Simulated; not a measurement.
## A computed series for BiOF: pressure series

Start from BiOF (space group P4/nmm, No. 129; a = 3.737 Å, c = 6.163 Å).

Cell and atoms are relaxed at each pressure.

Method: plane-wave PAW DFT at the PBEsol level (unnamed code 420 eV), spin-orbit coupling left out.

Computed cases, in order: pressure −2 GPa; pressure −1 GPa; 0 GPa (base); pressure 3 GPa; pressure 7 GPa; pressure 15 GPa; pressure 30 GPa; pressure 50 GPa.

Between which two neighbouring cases does the gap turn between direct and indirect?

Between pressure 3 GPa (3.26 eV, direct at Z) and pressure 7 GPa (3.36 eV, indirect, Z–R (27 % along) → Z). The whole series: pressure −2 GPa: 3.11 eV, direct at Z; pressure −1 GPa: 3.14 eV, direct at Z; 0 GPa (base): 3.17 eV, direct at Z; pressure 3 GPa: 3.26 eV, direct at Z; pressure 7 GPa: 3.36 eV, indirect, Z–R (27 % along) → Z; pressure 15 GPa: 3.54 eV, indirect, k = (0, 0.222, -1/2) in the run's primitive reciprocal basis → Z; pressure 30 GPa: 3.78 eV, indirect, Z–R (55 % along) → Z; pressure 50 GPa: 3.82 eV, indirect, Z–R (58 % along) → R.

With Bi present, leaving out spin-orbit coupling can change the band edges. Load acts through the strain it causes; cell and atoms are relaxed under it. No phonon test of stability was made. Competing high-pressure phases were not computed.
